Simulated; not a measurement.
Results of G0W0@PBEsol (hard PAW, contour deformation) for C (model structure, P6₂22, No. 180, 3 atoms in the cell).

The same calculation (at the PBEsol cell, 5.401 Å³/atom) with different numerical settings; throughout: response cutoff 100 eV, empty bands 68:

```
run    k mesh  quasiparticle gap on the mesh (eV)  quasiparticle gap at Γ (eV)   rough time
---  --------  ----------------------------------  ---------------------------  -----------
1       6×6×4                               2.703                        9.994    20 core-s
2       9×9×6                               2.939                       10.009   3 core-min
3    12×12×10                               2.708                       10.011  40 core-min
```

In the column quasiparticle gap at Γ (eV) the first row differs from the last by -0.017 and the next to last by -0.002.

The gap on the mesh is too large in run 2 because the 9×9×6 mesh misses the conduction band minimum at (0, ½, 0), which the other two meshes contain.

The last row is no converged limit: other settings stay fixed.

A model structure was made by putting elements into a prototype or built by hand; it is no filed structure, need not be a known phase, and can be a saddle point held by its symmetry.

The program is a quantum-chemistry and plane-wave code.
